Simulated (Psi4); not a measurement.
Psi4 1.11, B3LYP/def2-svp: Sr(k2OAc)(Cp) (CC1[O][Sr+]<-[O]=1.c1cc[cH-]c1), 18 atoms. The geometry is a generated start, not checked to be a minimum at this level.

- task: energy
- method: b3lyp
- basis: def2-svp
- memory: 3 GB
- maxiter: 100
- keys of the molecule block: symmetry c1
- scf_type: df (default)
- guess: auto, which took SAD (default)
- scf_initial_accelerator: adiis (default)
- e_convergence: 1e-06 (default)
- d_convergence: 1e-06 (default)
- dft_radial_points: 75 (default)
- dft_spherical_points: 302 (default)
- effective core potentials: those of the basis set, past Kr
- basis functions: 189
- grid points: 377846

```xyz
18

Sr     0.0789    -2.2366     0.3463
C      2.7781     0.7006     0.6067
C      1.8733    -0.5177     0.5468
O      1.2743    -0.8598     1.5827
O      1.7883    -1.1395    -0.5282
H      2.7183     1.2361    -0.3344
H      2.4832     1.3322     1.4385
H      3.7984     0.3583     0.7535
C     -2.1797    -0.8896     0.0507
C     -1.7210    -0.7146    -1.3250
C     -1.1290     0.5197    -1.4122
C     -1.1927     1.1412    -0.1439
C     -1.8499     0.3053     0.7332
H     -3.0337    -1.5108     0.3067
H     -2.0085    -1.3571    -2.1493
H     -0.7134     0.9633    -2.3028
H     -0.8515     2.1406     0.0736
H     -2.1132     0.5285     1.7572
```

One run each on 2 threads. Values of diis_max_vecs tried: 3, 6, 10 (default), 20.

Question: Predict the course of the SCF iterations along this series.

Answer: Fewest SCF iterations, within one of each other: 6 with 12, 10 (default) with 11, 20 with 11. The count rises to 17 at 3. All converge to one solution.

```json
[
 {"diis_max_vecs": "3", "SCF iterations": "17", "end": "same solution"},
 {"diis_max_vecs": "6", "SCF iterations": "12", "end": "same solution"},
 {"diis_max_vecs": "10 (default)", "SCF iterations": "11", "end": "same solution"},
 {"diis_max_vecs": "20", "SCF iterations": "11", "end": "same solution"}
]
```
